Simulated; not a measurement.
Input for cBN(111), H below, bare-slab alone, frozen as in the stack:

Input:
```yaml
crystal:
  lattice:
    - [2.546726474, 0.0, 0.0]
    - [-1.273363237, 2.205529823, 0.0]
    - [0.0, 0.0, 32.593]
  atoms:
    - { symbol: N, position: [0.333333333, 0.666666667, 0.309238765] }
    - { symbol: B, position: [0.666666667, 0.333333333, 0.325305583] }
    - { symbol: N, position: [0.666666667, 0.333333333, 0.372158309] }
    - { symbol: B, position: [0.0, 0.0, 0.389206334] }
    - { symbol: N, position: [0.0, 0.0, 0.436140515] }
    - { symbol: B, position: [0.333333333, 0.666666667, 0.452900153] }
    - { symbol: H, position: [0.333333333, 0.666666667, 0.277374729] }
  symmetry: { detect: true }
basis:
  ecutwfc: 420
  ecutrho_ratio: 4
  xc_grid: 2
kpoints:
  mp_grid: { grid: [18, 18, 1] }
hamiltonian:
  xc: pbe
  dispersion: d3bj
  pseudopotentials: { kind: paw }
scf:
  n_extra_bands: 13
  occupations: { method: fermi_dirac, width: 0.05 }
output:
  forces: true
  eigenvalues: true
efield:
  axis: 3
  dipole_correction: true
```

Method: PBE+D3(BJ) (plane waves to 420 eV, PAW). Scalar-relativistic, without spin–orbit coupling. Its k-point mesh 18×18×1, Fermi–Dirac width 0.05 eV. A dipole correction is on.

Problem. What does the end of the output print (band table and long remarks left out, numbers rounded to eight decimals)?

Solution. 
```
SCF converged after 14 iterations
Free energy (F): -1640.666919 eV
Harris-Foulkes:  -1640.666919 eV  (|F-HF|=2.59e-8)
Internal energy: -1640.642310 eV  (E = F + TS)
E sigma→0 (E₀):  -1640.654614 eV
Entropy (-TS):   -0.024609 eV (-3.516 meV/atom)
Fermi energy:    -0.387570 eV
Dipole field:    D = -0.074953 V/Å  (p = -0.075831 e·Å, saw-weighted, corrected)
Work function:   Φ+ = 5.6767 eV   Φ− = 3.2338 eV
Levels:          The Fermi level and band energies are counted from a zero that moves with the ramp; work functions are not
--- Per-component energies (eV) ---
  E_band       = -293.618694
  E_kinetic    = 567.334289
  E_local      = -35926.417801  (includes V_loc(G=0)·N_el)
  E_nonlocal   = 171.948539
  E_hartree    = 17658.908871
  E_xc         = -286.752852
  E_vxc        = -356.819973  (∫ρ·V_xc dr)
  E_paw        = -619.936917  (= ΣΔE_a)
  E_vpaw       = -68.074220  (= ΣTr[D̂ρ^β])
  E_aug_tail   = -0.000954  (compensation charges beyond the density's cutoff)
  E_efield     = 0.002842  (sawtooth field / dipole correction)
  E_vefield    = 0.589211  (∫n·V_field dr)
  E_ewald      = 16795.277066
  E_disp       = -1.005393  (pairwise vdW)
  E_smearing   = -0.024609  (= −TS)
  E_closure    = 0.000000  (closes the sum)
  Σ components = -1640.666919   (vs F -1640.666919, Δ=0.00e0)
--- Forces (eV/Å), atoms counted from 1 ---
  atom   1  N      0.00000000    0.00000000     0.29385683
  atom   2  B      0.00000000    0.00000000    -0.33712686
  atom   3  N      0.00000000     0.00000000     0.35917530
  atom   4  B      0.00000000    0.00000000    -0.59367086
  atom   5  N     0.00000000     0.00000000     0.81203716
  atom   6  B      0.00000000    0.00000000    -0.38606474
  atom   7  H      0.00000000    0.00000000    -0.14828017
  max |Σ_I F_I| component: 7.33e-5 eV/Å
```

Cost: about 20 core-seconds (a rough figure).
